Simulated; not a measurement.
Input:

```yaml
crystal:
  lattice:
    - [1.49616, 0.86381, 6.20126]
    - [-1.49616, 0.86381, 6.20126]
    - [0.00000, -1.72761, 6.20126]
  atoms:
    - { symbol: Ag, position: [0.00000, 0.00000, 0.00000] }
    - { symbol: Rh, position: [0.50000, 0.50000, 0.50000] }
    - { symbol: O, position: [0.11106, 0.11106, 0.11106] }
    - { symbol: O, position: [0.88894, 0.88894, 0.88894] }
```

No spin polarisation.

Computed with PBE (PAW; 420 eV plane waves; no spin-orbit coupling). k-mesh 12×12×12 (Γ-centred); smearing 0.05 eV (Fermi–Dirac).

**Question.** Predict the smallest direct gap and width of the top valence band.

**Answer.** 
```json
{
  "smallest_direct_gap": "0.76 eV",
  "width_of_the_top_valence_band": "1.31 eV"
}
```

Load acts through the strain it causes; cell and atoms are relaxed under it. No phonon test of stability was made. No other phases were tried under pressure. The cell was made from AgRhO2 (space group R-3m, No. 166; a model cell, its experimental status unchecked) by this change: pressure 15 GPa.
